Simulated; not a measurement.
## C: energy against volume

C (diamond, Fd-3m, 5.695 Å³/atom at rest, cube axes along x, y and z) under an equal strain ε along all three axes. PBE in a plane-wave DFT program (PAW, default set), 420 eV, 16×16×16 Γ-centred mesh, Fermi-Dirac smearing 0.05 eV; ions are relaxed within the symmetry of each cell.

Here V stands for volume and E for E less E0.

```csv
volume (Å³/atom),E less E0 (meV/atom),pressure (GPa)
5.360,29.25,29.34
5.443,16.25,21.34
5.526,7.13,13.80
5.610,1.78,6.70
5.695,0.00,0.00
5.781,1.71,-6.30
5.868,6.71,-12.22
5.955,14.97,-17.79
6.044,26.24,-23.01
6.223,?,?
```

The 9 complete rows are fitted with the third-order Birch-Murnaghan form, a cubic in V^(-2/3), E against V. With u = V^(-2/3) - 0.314, the rows have u = 0.012505, 0.009177, 0.005933, 0.002732, -0.000428, -0.003545, -0.006622, -0.009623, -0.012618. Least squares gives E = 0.048 + 157.52·u + 175722·u² - 114804·u³. Residuals (row less fit): -0.022, 0.046, -0.014, -0.008, -0.013, 0.007, -0.034, 0.063, -0.028; standard error 0.043 (degrees of freedom: 5). Its minimum lies at u = -0.000448, so V0 = (0.313552)^(-3/2) = 5.696. There d²E/du² = 351800 and d³E/du³ = -688800, so B0 = (4/9) × 5.696^(-7/3) × 351800 × 0.160218 = 432 GPa (the last factor turns the table's units into GPa).

Problem. Estimate the missing E (V = 6.223); what did the run itself give?

Solution. u = -0.018426, so E = 0.048 + 157.52 × (-0.018426) + 175722 × (-0.018426)² - 114804 × (-0.018426)³ = 57.524 meV/atom. The calculation gives 57.47 meV/atom, 0.054 meV/atom below the prediction (0.1 % of the range of E in the table). The row lies outside the fitted rows, so this is an extrapolation. From the scatter of the fitted rows alone, a prediction at this place has a standard error of 0.171 meV/atom, so the miss is 0.3 times that.

Other structures, which can take over under pressure, weren't tried. Rows are the converged runs of the series near zero and its far end; series whose fitted rows scatter by over a few per cent of the range, as at a crossing or softening among them, aren't shown in this form.
